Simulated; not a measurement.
System: Al-vacancy pair (Al on one host Ta site, one Ta site vacant) in epsilon TaN (neutral cell). The step: the Al atom itself jumps into the vacancy (Al-vacancy distance between ideal sites 2.92 Å throughout); the atom moves 3.59 Å along (0.00, 0.00, 1.23) of the unit cell; the moving atom starts with neighbours 3 N at 1.96 Å and ends with 3 N at 1.96 Å. A PBE band (plane-wave PAW, a 2×2×2 k-point mesh shifted by half a step along c, 72 host sites, 39 SCF runs with any check of the saddle's order, static, no finite-size correction) gives a forward barrier of 1.95 eV. The saddle point's order was not checked, and it lies on a symmetry element of the cell, where a band can be held. Forms of the defect that were not tried may lie lower.

Single points at the band's start and saddle point can refine it. Rough cost of one point, in units of the band's mean SCF on the same machine:

| Level | Cost of one point |
|---|---|
| PBE, a 3×3×3 k-point mesh shifted by half a step along c | about 5 |
| r2SCAN at 500 eV, a 2×2×2 k-point mesh shifted by half a step along c | about 3 |

Q: Which of these move the barrier by more than 0.1 eV, and how far does each move it?

A: PBE, a 3×3×3 k-point mesh shifted by half a step along c: +0.02 eV; r2SCAN at 500 eV, a 2×2×2 k-point mesh shifted by half a step along c: +0.32 eV. Each functional is compared with PBE at the same k-points.

The program is an electronic-structure code.
